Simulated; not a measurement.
# A computed series for CsPbBr3: response to strain

Consider CsPbBr$_{3}$ in the cubic perovskite structure (space group Pm-3m, No. 221).

```
CsPbBr3
1.0
    6.00278     0.00000     0.00000
    0.00000     6.00278     0.00000
    0.00000     0.00000     6.00278
Cs Pb Br
1 1 3
Direct
  0.00000   0.00000   0.00000
  0.50000   0.50000   0.50000
  0.50000   0.00000   0.50000
  0.00000   0.50000   0.50000
  0.50000   0.50000   0.00000
```

Cartesian axes are those of the cell as printed.

Strains are applied to the cell and any free atomic positions relax.

The values are results of Kohn–Sham DFT with the PBE functional, run with PAW and 420 eV plane waves, without spin-orbit coupling, not measurements.

Notes on the quantities. pressure: mean of the normal stresses, compression positive.

```csv
change,volume per atom,hole mass,pressure,electron mass
base,43.26 Å³,0.18 mₑ (at R),0.00 GPa,–
uniaxial strain ε_zz = +0.60 %,43.52 Å³,–,-0.11 GPa,–
uniaxial strain ε_zz = +1.20 %,43.78 Å³,"0.20 mₑ along z, 0.18 mₑ across (at R)",-0.21 GPa,"0.095 mₑ along z, 0.84 mₑ across (at R)"
uniaxial strain ε_zz = +1.80 %,44.04 Å³,"0.21 mₑ along z, 0.18 mₑ across (at R)",-0.30 GPa,"0.097 mₑ along z, 0.84 mₑ across (at R)"
uniaxial strain ε_zz = +2.40 %,44.30 Å³,"0.22 mₑ along z, 0.18 mₑ across (at R)",-0.39 GPa,"0.099 mₑ along z, 0.84 mₑ across (at R)"
uniaxial strain ε_zz = +3.00 %,44.56 Å³,"0.23 mₑ along z, 0.18 mₑ across (at R)",-0.48 GPa,"0.10 mₑ along z, 0.84 mₑ across (at R)"
```

With Pb present, leaving out spin-orbit coupling can change the band edges. The levels and masses belong to the bands next to the band gap. Effective masses come from finite differences of ±0.01 Å⁻¹. Stability against distortions was not tested. Many cubic perovskites are stable only at high temperature; tilts and polar distortions were not tested. This is not the structure that CsPbBr3 has at room temperature and ambient pressure.
